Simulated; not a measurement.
Consider Ag in the fcc (Cu type) structure (space group Fm-3m, No. 225; relaxed with 0.1 eV smearing).

```yaml
crystal:
  lattice:
    - [0.00000, 2.07447, 2.07447]
    - [2.07447, 0.00000, 2.07447]
    - [2.07447, 2.07447, 0.00000]
  atoms:
    - { symbol: Ag, position: [0.00000, 0.00000, 0.00000] }
```

Cartesian axes are those of the cell as printed.

Level of theory: PBE (PAW; 420 eV plane waves; no SOC), earlier PAW set.

Base values:

```
Quantity           Result
---------------  --------
Volume per atom  17.85 Å³
```

It is then changed as follows: uniaxial stress, 3 GPa tension along z; all other stress components relax to zero.

Task: What happens to the energy relative to the base?

Result: The energy grows by 9.2 meV/atom.

Task: Predict the new volume per atom.

Result: The volume per atom grows by 0.25 Å³ (17.85 Å³ → 18.10 Å³).

Load acts through the strain it causes; cell and atoms are relaxed under it. Beyond what the load breaks, stability against distortions was not tested.
